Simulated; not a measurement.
Consider YN in the rock salt structure (space group Fm-3m, No. 225; a = 4.906 Å). Axes: x, y, z lie along the cube axes.

Computed with PBE, no spin-orbit coupling.

Base values:

```
Quantity                                       Value
-----------------------------  ---------------------
Pressure                                    0.00 GPa
Shortest interatomic distance             4.635 bohr
Valley order                   X along ⟨100⟩ 0.21 eV
```

It is then changed as follows: compressive biaxial strain of 1.00 % in the plane normal to [001], as in epitaxy on a mismatched substrate; the out-of-plane cell vector and the atoms relax.

**Question.** How does this affect the pressure, shortest interatomic distance, energy relative to the base, out-of-plane strain and valley order?

**Answer.** The pressure (mean of the normal stresses, compression positive) goes from zero to 2.51 GPa; the shortest interatomic distance drops by 0.046 bohr (4.635 bohr → 4.589 bohr); the energy goes up by 3.4 meV/atom; the out-of-plane strain comes out as +0.53 %; the valley order (the lowest conduction-band minima on the path, energy above the VBM, named in the base's zone) changes from X along ⟨100⟩ 0.21 eV to X along [100] 0.15 eV; X along [001] 0.19 eV.

The levels and masses belong to the bands next to the band gap. Stability against distortions was not tested.
